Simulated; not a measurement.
Take FeGe (space group P2_13, No. 198; a = 4.5966 Å; ferromagnetic) as the base.

Level of theory: PBEsol, without spin-orbit coupling.

Before the change:

| Item | Result |
|---|---|
| Lattice parameter a | 4.597 Å |

It is then changed as follows: spin polarisation is switched off and the cell is relaxed again.

Q: Estimate the effect on the energy relative to the base and lattice parameter a.

A: The energy increases by 0.01 eV/atom (to 0.01 eV only: unlike meshes or grids); the lattice parameter a shrinks by 0.018 Å, from 4.597 Å to 4.579 Å.

The magnetic state is the one reached from the starting moments; the real material's order can differ, and small cells can't hold many antiferromagnetic ones. No phonon test of stability was made. Spin-polarised in the final run: base; the other runs are not.
